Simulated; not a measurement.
BP under load (space group R3m), PBEsol with spin-orbit coupling, rigid bands. Condition of this run: uniaxial stress along [111] of 1 GPa (compression positive) (the target of the relaxation). Band gap 1.09 eV, N_c = 4.09e19 cm⁻³ and N_v = 1.84e19 cm⁻³ at 300 K, conductivity masses, averaged over directions, of 0.329 mₑ (electrons) and 0.416 mₑ (holes). Take k_BT = 0.02585 eV.

**Question.** What thermal injection velocity √(2k_BT/πm) do the averaged masses give for a ballistic channel?

**Answer.** 9.38e6 cm/s for electrons and 8.34e6 cm/s for holes, a ratio of √(m_h/m_e) = 1.12, for dilute carriers. Under this load the holes are lighter along [111] than across it, so their velocity in a real channel depends on its direction.

**Question.** What built-in voltage has an abrupt junction with N_A = 1e17 and N_D = 1e18 cm⁻³, all dopants ionised?

**Answer.** V_bi = E_g/e − (k_BT/e) ln(N_c N_v/(N_A N_D)) = 1.09 − 0.02585 × 8.93 = 0.86 V, for the computed gap.

**Question.** Find the intrinsic carrier density and the intrinsic Fermi level.

**Answer.** n_i = √(N_c N_v) exp(−E_g/2k_BT) = 2.74e19 × exp(−21.08) = 1.9e10 cm⁻³. The level lies (k_BT/2) ln(N_v/N_c) = -10 meV from mid-gap (positive towards the conduction band). Each 0.1 eV added to the gap lowers n_i by a factor of 6.9.

Rigid bands with the computed gap; masses take one relaxation time for all states.
